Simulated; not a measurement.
## Point defect Ca on the Ga site in wurtzite GaN

Computed with PBE, PAW (plane waves to 420 eV). Cell: 96 sites, 3×2×2; final energies on a 2×2×2 shifted mesh. Site at the start: the Ga site. Charged cells carry a point-charge image correction with potential alignment at far atoms. Dielectric constants: PBE linear response of the host. Host gap at this level: 1.71 eV. A cell of this size leaves errors of a few tenths of an eV. The semilocal functional narrows the gap, so deep levels can fall outside it. Spin–orbit coupling is left out. Each state is the lowest found from its start.

Formation energies E_f are given with the Fermi level at the valence-band maximum. Chemical conditions: Ga-rich (Δμ(Ga) = 0.00 eV, Δμ(Ca) = -1.81 eV, bounded by CaGa4 (I4/mmm); only phases computed here count, gases as isolated molecules at 0 K). Reference phases: Ca: fcc Ca, Ga: alpha gallium.

```
charge         moment (μB)  largest move off a lattice site (Å)  image correction with alignment (eV)  E_f, Ga-rich (eV)
------  ------------------  -----------------------------------  ------------------------------------  -----------------
+1*     not spin-polarised                                 0.31                                     –                  –
0†                     1.0                                 0.31                                  0.00               3.55
−1      not spin-polarised                                 0.29                                  0.13               3.78
```

* At this level the carrier isn't localised at the defect: at charge +1 holes occupy the valence band. Such a state is shallow or no state of the defect, and this cell gives it no level.

† Not settled in this cell, so no level is given: charge 0: carriers not clearly localised.

Flagged in the runs: a host whose relaxation on this sampling wasn't shown to rest, a strain field that reaches the edge of the cell.
